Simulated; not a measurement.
Results of B3LYP (VWN-RPA form) (plane waves, PAW) for CsCl-type TlI (high-temperature phase).

Run with plane-wave cutoff 460 eV, 6×6×6 k mesh, Fermi–Dirac smearing 0.01 eV, scalar-relativistic PAW data made under PBE.

Cell (relaxed at this level):

```cif
data_ITl
_chemical_formula_sum 'Tl1 I1'
_space_group_name_H-M_alt 'Pm-3m'
_space_group_IT_number 221
_space_group_name_Hall '-P 4 2 3'
_cell_length_a 4.40643
_cell_length_b 4.40643
_cell_length_c 4.40643
_cell_angle_alpha 90.000
_cell_angle_beta 90.000
_cell_angle_gamma 90.000
loop_
_atom_site_label
_atom_site_type_symbol
_atom_site_symmetry_multiplicity
_atom_site_Wyckoff_symbol
_atom_site_fract_x
_atom_site_fract_y
_atom_site_fract_z
_atom_site_occupancy
Tl1 Tl 1 a 0.00000 0.00000 0.00000 1
I1 I 1 b 0.50000 0.50000 0.50000 1
```

Question: Estimate the pressure derivative B′ of the bulk modulus, band gap and Γ–Γ gap that the calculation returns.

Answer: 
* **pressure derivative B′ of the bulk modulus**: 5.1
* **band gap**: 3.16 eV (on the SCF k mesh)
* **Γ–Γ gap**: 7.88 eV

Note: the cell's volume is over a tenth larger than the published one. B3LYP without a dispersion correction tends to overestimate the volumes of soft halides of heavy ions.

Spin–orbit coupling is not included; with these elements it can move the gap by several tenths of an eV or more.

Cost on a shared machine: about 23 core-minutes (a rough figure).
